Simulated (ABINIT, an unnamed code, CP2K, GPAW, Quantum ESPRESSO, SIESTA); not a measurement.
## Hf (P1, 4 atoms in the cell) computed with different codes at matched settings

Self-consistent single point, at a second geometry (lattice scaled by 0.98). First geometry:

```xyz
4
Lattice="3.1822 0.0000 0.0000 -1.5911 2.7558 0.0000 0.0000 0.0000 10.2386" Properties=species:S:1:pos:R:3 pbc="T T T"
Hf     0.0309     0.0064    -0.0765
Hf    -0.0013     0.0067     5.0934
Hf     0.0085     1.8470     2.6040
Hf     1.5530     0.8958     7.7371
```

Shared settings, as the unnamed code writes them: kpoints.mp_grid.grid = 7 7 2; scf.occupations.method = fermi_dirac; scf.occupations.width = 0.05 eV. Potentials and cutoffs stand in the table.

```tsv
code	model	ΔF from the first geometry (meV/atom)	pressure (GPa)	largest force (eV/Å)	cutoff
SIESTA	GGA PBE, numerical atomic orbitals TZP, PseudoDojo PBE standard norm-conserving potentials (rewritten from UPF to PSML)	37.8	8.72	0.789	grid 300 Ry
unnamed code	PBE, PAW files	41.1	8.84	0.748	420 eV
CP2K	PBE, GPW, DZVP-MOLOPT-SR-GTH basis, GTH-PBE potentials (GTH_POTENTIALS)	50.9	10.05	0.619	grid 500 Ry
ABINIT	PBE, norm-conserving pseudopotentials (PseudoDojo nc-sr-05 PBE standard)	42.1	9.06	0.756	29 Ha
GPAW	PBE, GPAW PAW datasets PBE (gpaw-data 1.0.1)	44.5	9.41	0.766	600 eV
Quantum ESPRESSO	PBE, SSSP 1.1.2 efficiency (PBE) pseudopotentials	42.2	9.09	0.757	60 Ry
```

Size of the force on each atom (eV/Å): Sizes of forces hide their directions.

```csv
code,Hf1,Hf2,Hf3,Hf4
SIESTA,0.789,0.316,0.421,0.687
unnamed code,0.748,0.296,0.398,0.651
CP2K,0.619,0.202,0.294,0.527
ABINIT,0.756,0.298,0.401,0.657
GPAW,0.766,0.303,0.406,0.666
Quantum ESPRESSO,0.757,0.299,0.402,0.658
```

On the unnamed code's run: spin-orbit coupling is off.

The spread over the programs that give each value: ΔF from the first geometry within 13.1 meV/atom; pressure within 1.33 GPa; largest force within 0.170 eV/Å.

SIESTA and CP2K use small atom-centred bases, whose incompleteness enters pressures, forces and empty levels differently from a plane-wave cutoff. The unnamed code's pressure is given at a fixed set of plane waves, as the other plane-wave codes print theirs; with its correction for the finite basis it is 8.90 GPa. In the force vectors, CP2K (by 0.138) lies more than 0.08 eV/Å from the median of the plane-wave programs.

The starting cell was generated: these elements placed on a structure prototype, without a prior relaxation; it need not be a known phase or ordering of this composition. Its atoms were displaced at random from the sites of space group no. 194. For this run, on top of that: lattice scaled by 0.98.

Keys are those of the unnamed code.
